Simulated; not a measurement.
Structure of amorphous carbon (C100) (periodic cell):

```
C
1.0
    9.44275     0.00000     0.00000
    0.00000     9.44275     0.00000
    0.00000     0.00000     9.44275
C
100
Direct
  0.67002   0.14967   0.93616
  0.39792   0.38206   0.87136
  0.33059   0.86759   0.73695
  0.25537   0.23183   0.64666
  0.12422   0.98979   0.04047
  0.04281   0.39522   0.25260
  0.40390   0.62089   0.54880
  0.05713   0.63029   0.54120
  0.16875   0.88151   0.25969
  0.35211   0.78111   0.85639
  0.96411   0.70388   0.45290
  0.59487   0.10486   0.05746
  0.65774   0.15524   0.52428
  0.57053   0.95130   0.06925
  0.22479   0.81668   0.64114
  0.39045   0.23067   0.19140
  0.75248   0.24985   0.57767
  0.98228   0.85824   0.46750
  0.86895   0.86045   0.99334
  0.25221   0.05517   0.08599
  0.06818   0.07283   0.66964
  0.32269   0.65986   0.14400
  0.87211   0.93149   0.52833
  0.53354   0.60587   0.81727
  0.94039   0.82736   0.12123
  0.69170   0.38396   0.61760
  0.84682   0.73679   0.21143
  0.65167   0.39876   0.29978
  0.65265   0.50577   0.41065
  0.46057   0.98242   0.51602
  0.11665   0.51654   0.02563
  0.46395   0.34842   0.49603
  0.31228   0.18823   0.05308
  0.03197   0.25620   0.50750
  0.39906   0.85643   0.43741
  0.57592   0.01189   0.71224
  0.06718   0.89692   0.14391
  0.13431   0.17321   0.57180
  0.47466   0.53859   0.66858
  0.28658   0.52911   0.47242
  0.36763   0.41928   0.39379
  0.00571   0.46402   0.12499
  0.72010   0.63521   0.41924
  0.68428   0.57429   0.80527
  0.20219   0.23296   0.80509
  0.36908   0.31455   0.61944
  0.48416   0.73196   0.49328
  0.24735   0.67656   0.89256
  0.13941   0.51230   0.48486
  0.50290   0.75405   0.88394
  0.85503   0.67631   0.34712
  0.60550   0.83620   0.94699
  0.62333   0.38809   0.14082
  0.74956   0.28570   0.93700
  0.52913   0.86835   0.18879
  0.35918   0.11350   0.30127
  0.16731   0.34545   0.28738
  0.07708   0.34925   0.80377
  0.12976   0.88180   0.41470
  0.94976   0.30906   0.74650
  0.60790   0.26133   0.31293
  0.52583   0.49712   0.07571
  0.57704   0.72345   0.18082
  0.13244   0.69844   0.66452
  0.31033   0.26581   0.92132
  0.24467   0.85734   0.49547
  0.75185   0.37290   0.05443
  0.83116   0.01691   0.77788
  0.83530   0.37841   0.82415
  0.07504   0.38205   0.41397
  0.06199   0.50533   0.87467
  0.64899   0.75169   0.49691
  0.68696   0.05142   0.81126
  0.43131   0.10627   0.42371
  0.14079   0.62952   0.79850
  0.72377   0.71280   0.13099
  0.39696   0.87461   0.27195
  0.28627   0.77121   0.22498
  0.31720   0.34848   0.27583
  0.40325   0.41088   0.72483
  0.90176   0.21938   0.61320
  0.74614   0.76238   0.97769
  0.89857   0.50854   0.90510
  0.28885   0.99729   0.23007
  0.23220   0.60424   0.03056
  0.72894   0.44519   0.73863
  0.91522   0.96287   0.89549
  0.62345   0.00352   0.55659
  0.78679   0.63114   0.88600
  0.11569   0.09655   0.80332
  0.57487   0.45194   0.54512
  0.43823   0.96589   0.68028
  0.71938   0.88179   0.52578
  0.91295   0.04840   0.64027
  0.47651   0.62333   0.14611
  0.48112   0.48909   0.93341
  0.55468   0.22981   0.16658
  0.05240   0.02004   0.91608
  0.53689   0.21622   0.44430
  0.87945   0.46040   0.05364
```

All values below come from PBE-D3(BJ), scalar-relativistic without spin-orbit coupling (plane waves to 420 eV, PAW). Neutral PBE cell, which sets geometry, pressure and energy: sampling: a 2×2×2 Γ-centred mesh; Fermi-Dirac width 0.05 eV; no spin polarisation.

Preparation: random packing, a CHGNet melt and quench, and a DFT relaxation. The hot cell started wider than the set density and was brought back towards it in steps. It is the lowest in DFT energy of 2 quenches. It is a model cell: composition and starting density were chosen by hand, and all elements were melted together. The geometry includes D3(BJ) dispersion. A short ab initio anneal came between quench and relaxation. Its density started from a set value of 3.27 and ended at 2.37 g/cm³. The quench (nominally 820 K/ps over its main leg) was far faster than any real one, so the model tends to hold more defects than a real film. Values belong to this one cell and scatter from quench to quench. The volume was free in the relaxation, at fixed shape.

Problem. Give the pressure, the energy against reference phases and the spacing of the highest filled and lowest empty levels.

Solution. 
| Quantity | Result |
|---|---|
| Pressure on a 2×2×2 Γ-centred mesh | -0.09 GPa |
| Largest force and stress component on that mesh (the relaxation ran on one k-point at (1/4, 1/4, 1/4)) | 0.18 eV/Å and 5.3 GPa |
| Energy relative to graphite (lowest mix at this level among the phases computed, not always the ambient ones) | 0.687 eV/atom |
| Gap on a 2×2×2 Γ-centred mesh (PBE) | within the smearing (under twice its width) |

Problem. At PBE and the zone centre, how localised are the states just below and above the Fermi level (participation number: the atoms over which a state spreads)?

Solution. The highest filled state is spread over 22.5 atoms' worth, largest on C76, with weights by element (charge in smoothed Voronoi cells) C 1.00. The lowest empty state is spread over 28.2 atoms' worth, largest on C20, with weights by element (charge in smoothed Voronoi cells) C 1.00.

The levels at the Fermi energy are partly filled. A closed spacing in one fast-quenched cell at PBE doesn't show the material to be a metal.

Bonds are counted up to C-C 1.80 Å.
